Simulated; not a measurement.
Cost and result by functional for the adsorption energy of OH on the 1x1 (11-20) surface of corundum (cut with top plane 3 O), one in a 1x1 cell, started at the site 'over O at depth 1.5 Å', in the program (plane waves, PAW). Single points on the PBE structure, on one kind of machine; costs are rough ratios of the slab run's core time (references not counted) to the cheapest single point. r2SCAN's cost holds its higher cutoff (500 against 420 eV). Differences are taken against r2SCAN for comparison alone: no measured value is at hand, so the table doesn't rank accuracy. The points keep PBE's geometry, so the relaxation of a polaron and the settling of charge on one site are left out.

Host crystal: corundum, with a band gap (PBE, scalar-relativistic without spin-orbit coupling).

Model: 32-atom slab, 6.6 Å thick at the start under the adsorbate (thin: gaps and levels are the slab's own), 4x3x1 mesh, Fermi-Dirac 0.01 eV, dipole correction, 13 atoms held, the rest relaxed; no symmetry held; spin-polarised, ending with about 1.0 μB a cell (the cell has an odd number of electrons); orders that need a larger cell were not tried, no spin-orbit, no U, no dispersion correction. The slab shows no gap over 0.04 eV on its mesh. At the end it is bonded to 2 Al. In PBE it is, or lies within 0.03 eV of, the lowest of the starts that converged. These notes are the PBE run's. RPBE: The program's check for a lower electronic state was not made. r2SCAN: The program's check for a lower electronic state was not made. Adsorption energies are against H2O(g) − ½ H2(g). A negative adsorption energy means that the adsorbate is more stable on the surface than in its reference.

```
functional                     relative cost  adsorption energy (eV)  less r2SCAN (eV)
-----------------------------  -------------  ----------------------  ----------------
RPBE                                       1                    0.94              0.49
r2SCAN                                     3                    0.45              0.00
PBE (the relaxed run's value)              –                    0.76              0.31
```

The values span 0.49 eV, while the single points' costs differ by a factor of roughly 3. Differences are of unrounded values.

The program is an electronic-structure code.
